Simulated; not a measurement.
## BN: energy against volume

BN (zinc blende, F-43m, 5.953 Å³/atom and stress up to 0.01 GPa in the relaxed cell, cube axes along x, y and z) under an equal strain ε along all three axes. PBE in a plane-wave DFT program (PAW, default set), 420 eV, 16×16×16 Γ-centred mesh, Fermi-Dirac smearing 0.05 eV; ions are relaxed, or left where forces stay under 0.02 eV/Å, within the symmetry of each cell.

Here V stands for volume and E for E less E0.

| volume (Å³/atom) | E less E0 (meV/atom) | pressure (GPa) |
|---|---|---|
| 5.433 | ? | ? |
| 5.603 | 26.21 | 25.16 |
| 5.689 | 14.52 | 18.31 |
| 5.776 | 6.35 | 11.84 |
| 5.864 | 1.59 | 5.74 |
| 5.953 | 0.00 | 0.00 |
| 6.043 | 1.52 | -5.40 |
| 6.133 | 6.01 | -10.49 |
| 6.225 | 13.39 | -15.27 |
| 6.317 | 23.54 | -19.76 |

Taking the third-order Birch-Murnaghan form, a cubic in V^(-2/3) for E over the 9 complete rows: With u = V^(-2/3) - 0.305, the rows have u = 0.011995, 0.008793, 0.005634, 0.002518, -0.000555, -0.003585, -0.006541, -0.009489, -0.012365. Least squares gives E = 0.031 + 185.52·u + 167465·u² - 92936·u³. Residuals (row less fit): 0.019, -0.027, -0.025, 0.032, 0.020, -0.002, 0.002, -0.039, 0.023; standard error 0.032 (degrees of freedom: 5). Its minimum lies at u = -0.000554, so V0 = (0.304446)^(-3/2) = 5.953. There d²E/du² = 335200 and d³E/du³ = -557600, so B0 = (4/9) × 5.953^(-7/3) × 335200 × 0.160218 = 372 GPa (the last factor turns the table's units into GPa).

Question: What does the fit predict for E at V = 5.433, and how far is the calculated value from it?

Answer: u = 0.018574, so E = 0.031 + 185.52 × 0.018574 + 167465 × 0.018574² - 92936 × 0.018574³ = 60.656 meV/atom. The calculation gives 60.65 meV/atom, 0.006 meV/atom below the prediction (0.0 % of the range of E in the table). The row lies outside the fitted rows, so this is an extrapolation. From the scatter of the fitted rows alone, a prediction at this place has a standard error of 0.155 meV/atom, so the miss is 0.0 times that.

Other structures, which can take over under pressure, weren't tried. The same form fitted to the pressure column gives B0' = 3.7. Rows are the converged runs of the series near zero and its far end; series whose fitted rows scatter by over a few per cent of the range, as at a crossing or softening among them, aren't shown in this form.
